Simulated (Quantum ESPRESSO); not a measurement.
Quantum ESPRESSO is run on CoGa (P1, 2 atoms in the cell), and the run fails. The aim is a self-consistent single point with DFT, revPBE, plane waves, PSlibrary PAW (PBE) pseudopotentials.

Cell that was meant: a = 2.8800 Å, b = 2.8800 Å, c = 2.8800 Å, α = 90.00°, β = 90.00°, γ = 90.00°.

Part of the input:

```fortran
   ibrav = 0
   nat = 2
   ntyp = 2
   ecutwfc = 70.0
   ecutrho = 420
   occupations = 'smearing'
   smearing = 'gauss'
[...]
Co    58.9332  Co.pbe-n-kjpaw_psl.1.0.0.UPF
ATOMIC_POSITIONS crystal
Ga    0.4943740000    0.5054740000    0.5077660000
Co    0,0056260000   -0,0054740000   -0,0077660000
K_POINTS automatic
8 8 8  0 0 0
CELL_PARAMETERS angstrom
```

Output, abridged:

```
     This program is part of the open-source Quantum ESPRESSO suite
     for quantum simulation of materials; please cite

[eval_infix.c] A parsing error occurred
helper string:
0,0056260000
error code:
Error: invalid token: ,

 %%%%%%%%%%%%%%%%%%%%%%%%%%%%%%%%%%%%%%%%%%%%%%%%%%%%%%%%%%%%%%%%%%%%%%%%%%%%%%
     Error in routine card_atomic_positions (1):
     Error while parsing atomic position card.
 %%%%%%%%%%%%%%%%%%%%%%%%%%%%%%%%%%%%%%%%%%%%%%%%%%%%%%%%%%%%%%%%%%%%%%%%%%%%%%

     stopping ...
```

Task: From the messages shown, name the fault and mend the input.

Result: The fault is decimal commas. The program does not read a comma as a decimal mark. To fix it, use decimal points. The program stopped before any SCF iteration.

The sound input it was made from differs as follows (other fixes are possible):
```diff
-   ecutwfc = 70.0
+   ecutwfc = 70
-Co    0,0056260000   -0,0054740000   -0,0077660000
+Co    0.0056260000   -0.0054740000   -0.0077660000
```

With that input, the run converged in 12 iterations: free energy E − TS -5994.2136 eV; Fermi level (on the code's own zero) 14.90 eV; pressure 3.94 GPa; largest force (vector length) 0.417 eV/Å (DFT, revPBE, plane waves, PSlibrary PAW (PBE) pseudopotentials).

On the sound input: the starting cell has typed, rounded lattice constants, without a prior relaxation at this level. Its atoms were displaced at random from the sites of space group no. 221. Spin polarisation is off. With a pressure of about 4 GPa the cell is away from its equilibrium volume at this level.
